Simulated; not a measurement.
Starting geometry of a relaxation of a model of amorphous Si72Ge24, as a machine-learned potential (CHGNet) left it. It is a model cell: composition and starting density were chosen by hand, and all elements were melted together.

```xyz
96
Lattice="12.6115 0.0000 0.0000 0.0000 12.6115 0.0000 0.0000 0.0000 12.6115" Properties=species:S:1:pos:R:3 pbc="T T T"
Si     6.1247    11.5810     9.1764
Si     1.8073     4.6760     0.0579
Si     2.1279     5.2175     2.3171
Si     9.2024     7.3873     1.9284
Si     9.7031     0.3653    10.7241
Si     8.4670     2.8024     5.4891
Si     6.1063     9.2351    11.9622
Si     5.3784     3.4678     3.3080
Si     1.1723     4.7302     7.4309
Si    10.4444     9.3771     7.1890
Si     9.9945     9.1090     3.3754
Si     5.6398     7.6936     8.3427
Si     5.3441     6.4330    10.3457
Si    11.6174     8.3452    11.7162
Si     8.9751     6.9906     9.2594
Si    10.6866     2.1370     5.2499
Si     6.6490     9.3945     9.6576
Si    10.8118    12.4529     4.6727
Si     4.5447    10.9806     7.5758
Si     4.8658     2.2524     1.3248
Si    10.1882    10.6609    10.5628
Si     5.4601    12.3713    11.2999
Si     4.5140     6.6231     4.8718
Si     7.3933     1.2625    10.8814
Si     0.1605    12.3353     3.3732
Si     7.7655     3.5893     3.4184
Si     1.0098    11.4285     6.9627
Si     3.8968    11.8230     4.5020
Si     6.9207    11.8947     4.2896
Si     1.7433     1.1024     6.9849
Si     9.0445    11.2595     3.5234
Si     1.3844     3.4287     3.6897
Si     5.5219    10.3659     5.4531
Si     1.5019     1.7668     9.2198
Si    10.6635     2.5545     7.5992
Si     2.4801    11.1801     0.9994
Si     4.4132     5.5262     2.8108
Si     7.9880    12.3073     7.8453
Si     6.3913    11.2376     0.5840
Si    11.2498     4.5914    10.4125
Si     9.6271     9.8793     0.0383
Si     2.5399     5.9512     8.9038
Si     5.5575     1.8769     6.9706
Si     4.5611     3.3938     5.5411
Si     2.3977     7.3684     5.5583
Si     3.1558     2.7829    12.3838
Si     6.0061     8.3614     4.3735
Si     2.1284     6.4854    11.1735
Si     8.6103    11.7913     1.2641
Si    12.5234    10.0839    10.1342
Si    12.4728     3.3955     8.8331
Si     2.2020     3.2147     5.8825
Si     0.0954    11.4612     1.2219
Si    11.4099     5.8275     4.2656
Si     6.9739     2.4598     0.2386
Si     4.5043     4.6958     8.9929
Si     3.8893     0.3382     6.5807
Si    11.4798     9.4595     1.4473
Si    10.1585     0.4138     8.4109
Si     5.3161     5.2768     6.6845
Si     2.5115     9.9609     8.1569
Si     3.0802    11.7241    11.4560
Si    12.0597     4.4315    12.5970
Si     8.9439     9.3309     9.0978
Si    11.6882     3.5693     3.6961
Si     7.3353     0.8488     5.9492
Si    12.1856     8.1171     8.1113
Si     8.0612     8.0668    12.6056
Si    11.2216     6.8625     9.8597
Si    11.2633    11.5664     6.8854
Si     3.9201     7.8967    11.7043
Si     3.3124     7.8249     7.6567
Ge    11.7477     0.6184    12.3287
Ge     8.0892    10.0736     6.7989
Ge     3.8687     0.1666     2.2680
Ge     8.9156     5.7305     3.6585
Ge     8.2384     7.6717     5.1213
Ge     0.8564    12.5124    10.5910
Ge    11.0996     2.7001     1.4094
Ge     1.8868     8.7341     3.6650
Ge     3.2982     8.9163     1.4717
Ge     1.6149    10.9239     4.6674
Ge     7.5725     6.3086     7.2948
Ge     5.7778     9.2131     2.0810
Ge     2.4878     9.5876    10.5366
Ge     7.9061     4.6780     0.4244
Ge     8.5467     3.8751     7.7714
Ge     5.8880     6.3294     1.0554
Ge     1.6536     1.4111     2.4827
Ge     0.0902     6.5111     6.2556
Ge     8.6888     1.8381     1.7882
Ge     7.6530     6.1477    11.0788
Ge    11.2921     6.5577     0.8960
Ge     6.5289     2.7719     9.0631
Ge     0.3716     6.9257     2.7208
Ge     3.6882     2.6033    10.0403
```

These are PBE, scalar-relativistic without spin-orbit coupling (plane waves to 420 eV, PAW) values and carry that method's errors. Sampling: one k-point at (1/4, 1/4, 1/4); Fermi-Dirac width 0.05 eV; no spin polarisation. The cell may change its shape at fixed volume.

Bonds are counted up to Si-Si 2.72 Å, Si-Ge 2.74 Å, Ge-Ge 2.85 Å.

**Question.** What does the relaxation do?

**Answer.** The energy falls by 75 meV/atom in 41 steps, and the largest force component goes from 0.78 to 0.012 eV/Å. The calculation finished and met its thresholds. Stress components of up to 0.2 GPa stay. Mean coordination at one set of cut-offs (metal atoms count anions alone where O, N, F or Cl are present): Si 3.97 to 4.07, Ge 3.67 to 3.88. A later run seeded with moments lost them.

**Question.** Which 12 atoms move most, and how (Å, apart from the cell's own change and a common shift)?

**Answer.** 
```csv
atom,dx,dy,dz
Ge78,0.78,1.19,0.67
Si11,-0.55,-0.06,-1.27
Si60,0.36,0.82,0.90
Si33,0.50,-0.70,0.85
Si68,-0.63,0.79,0.32
Si7,-0.73,0.53,0.17
Si29,-0.36,-0.74,0.31
Si23,0.12,-0.63,0.52
Si10,-0.16,-0.44,-0.68
Ge86,-0.51,0.64,0.01
Si14,0.56,-0.57,0.03
Si4,-0.09,-0.78,-0.14
```
